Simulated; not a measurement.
Step 2 of the relaxation of H on the F site in rock-salt LiF, charge +1: positions (Å) and forces (eV/Å). These are PBE, PAW (plane waves to 420 eV) values and carry that method's errors. 2×2×2 shifted k-points, spin-polarised from a moment of 1 μB. The relaxation began from the geometry relaxed at the charge before, with small random moves.

```
64
Lattice="8.1365 0.0000 0.0000 0.0000 8.1365 0.0000 0.0000 0.0000 8.1365" Properties=species:S:1:pos:R:3:forces:R:3 pbc="T T T"
Li    -0.0096     0.0274    -0.1041    0.0134   -0.0819   -0.6623
Li    -0.0039     2.1476     2.0442    0.0073    0.6199    0.0090
Li     2.1210    -0.0184     2.0422    0.7358    0.0367   -0.0334
Li     2.0344     2.0604    -0.0024    0.1137   -0.0097   -0.0801
H      0.0181     0.0061     2.0325   -0.0137   -0.0022   -0.0003
F     -0.0123     1.9947     0.0350    0.0395   -0.1678    0.2620
F      1.9972    -0.0110     0.0325   -0.2447    0.0286    0.2625
F      2.0263     2.0301     2.0455   -0.2992   -0.3120   -0.0453
Li     0.0100    -0.0249     4.1711   -0.0509    0.0644    0.6821
Li    -0.0047     2.0328     6.1021    0.0014    0.1137   -0.0344
Li     2.0351     0.0001     6.0928    0.1111    0.0233    0.0545
Li     2.0413     2.0592     4.0577    0.0605    0.0357    0.1336
F     -0.0036    -0.0026     6.1071    0.0125    0.0026   -0.0257
F      0.0078     2.0308     4.0289   -0.0336   -0.3391   -0.1996
F      1.9937    -0.0120     4.0602   -0.2101    0.0278   -0.3170
F      2.0233     2.0285     6.1103   -0.0698   -0.0632   -0.0167
Li    -0.0029     4.0804    -0.0024   -0.0071   -0.0403   -0.1242
Li    -0.0205     5.9916     2.0006    0.0593   -0.6374    0.0704
Li     2.0370     4.0581     2.0341    0.1189    0.0392    0.0192
Li     2.0507     6.0917    -0.0260    0.0453   -0.0405   -0.0185
F     -0.0032     4.0661     2.0321   -0.0136    0.0168   -0.0226
F     -0.0215     6.1093     0.0227    0.0714    0.2816    0.2391
F      2.0258     4.0628     0.0073   -0.0773    0.0267    0.0614
F      2.0229     6.1205     2.0402   -0.3373    0.2317   -0.0226
Li    -0.0020     4.0661     4.0761   -0.0014   -0.0123    0.1071
Li    -0.0021     6.0946     6.1003   -0.0264   -0.1008    0.0219
Li     2.0364     4.0666     6.1017    0.0351   -0.0290   -0.0053
Li     2.0133     6.0880     4.0846    0.1512   -0.0935    0.0512
F     -0.0041     4.0629     6.1047    0.0083   -0.0045    0.0317
F      0.0080     6.1009     4.0651   -0.0409    0.2995   -0.3007
F      2.0264     4.0648     4.0699   -0.0330    0.0229   -0.0709
F      2.0307     6.1011     6.1126   -0.0826    0.0620   -0.0195
Li     4.0841    -0.0022     0.0036   -0.0438    0.0186   -0.1145
Li     4.0708     2.0314     2.0363   -0.0261    0.1041   -0.0196
Li     6.0142     0.0168     2.0350   -0.7284   -0.0613    0.0127
Li     6.1009     2.0435     0.0172   -0.1305    0.0624   -0.1479
F      4.0654    -0.0027     2.0428   -0.0085   -0.0138   -0.0008
F      4.0666     2.0245     0.0081   -0.0135   -0.0395    0.0658
F      6.1116     0.0080     0.0178    0.3001   -0.0444    0.2798
F      6.1053     1.9957     2.0359    0.3270   -0.1698    0.0155
Li     4.0650    -0.0063     4.0682    0.0104   -0.0114    0.1206
Li     4.0693     2.0318     6.1044   -0.0112    0.0309    0.0266
Li     6.0972     0.0031     6.0935   -0.1112   -0.0100    0.0181
Li     6.0703     2.0394     4.0758    0.0015    0.0639    0.0883
F      4.0635    -0.0001     6.1064   -0.0102   -0.0107   -0.0240
F      4.0682     2.0239     4.0653   -0.0269   -0.0569   -0.0592
F      6.1355     0.0042     4.0596    0.2417   -0.0317   -0.3047
F      6.1054     2.0276     6.0939    0.0792   -0.0506    0.0325
Li     4.0632     4.0706     0.0007    0.0243   -0.0320   -0.0406
Li     4.0468     6.0995     2.0334    0.0469   -0.0953    0.0171
Li     6.0984     4.0751     2.0413   -0.1345   -0.0198   -0.0099
Li     6.1024     6.0793    -0.0280   -0.1174   -0.0183   -0.0365
F      4.0705     4.0697     2.0350    0.0064    0.0097    0.0081
F      4.0692     6.1034     0.0035   -0.0020    0.0548    0.0844
F      6.1050     4.0597     0.0079    0.0751    0.0171    0.0890
F      6.1368     6.1335     2.0524    0.2308    0.2284   -0.0750
Li     4.0695     4.0674     4.0774   -0.0126    0.0166    0.0270
Li     4.0645     6.0990     6.1039    0.0296   -0.0284   -0.0170
Li     6.0974     4.0627     6.1039   -0.0397   -0.0068   -0.0058
Li     6.0938     6.0818     4.0548   -0.0808   -0.0344    0.1505
F      4.0684     4.0620     6.1037   -0.0130    0.0133    0.0027
F      4.0734     6.1076     4.0690   -0.0319    0.0528   -0.0695
F      6.1052     4.0632     4.0612    0.0513    0.0100   -0.0726
F      6.1029     6.1024     6.1127    0.0756    0.0542   -0.0477
```

The cell's energy here lies 0.33 eV above the relaxed end, reached after 5 steps.
